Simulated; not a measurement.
**Si (diamond structure), cut as truncated octahedron centred on an atom, 413 atoms under the ending, 2.53 nm across, dimers on {100} faces, H-ended**

Method: PBE, support functions at accuracy medium on the grid of 420 eV (PAW).

Basis: localised support functions (accuracy medium) on a full density matrix. k-points: zone centre alone; occupations: fixed; spin polarisation not allowed. Scalar-relativistic, no spin-orbit coupling.

Levels round the gap, from the highest filled one. The participation number counts the atoms that a level spreads over, the last column its weight on the ending and the atoms that carry it.

| level | E (eV) | participation number | weight |
|---|---|---|---|
| filled, level 905 | -0.09 | 247 | 0.20 |
| filled, level 906 | -0.08 | 244 | 0.20 |
| filled, level 907 | -0.04 | 268 | 0.27 |
| filled, level 908 | -0.04 | 254 | 0.26 |
| filled, level 909 | -0.03 | 271 | 0.27 |
| filled, level 910 | -0.01 | 227 | 0.16 |
| filled, level 911 | 0.00 | 227 | 0.15 |
| filled, level 912 | 0.00 | 216 | 0.15 |
| empty, level 913 | 1.62 | 276 | 0.24 |
| empty, level 914 | 1.64 | 267 | 0.21 |
| empty, level 915 | 1.64 | 255 | 0.21 |
| empty, level 916 | 1.66 | 234 | 0.16 |
| empty, level 917 | 1.66 | 229 | 0.16 |
| empty, level 918 | 1.67 | 221 | 0.15 |
| empty, level 919 | 1.86 | 306 | 0.28 |
| empty, level 920 | 1.87 | 297 | 0.27 |
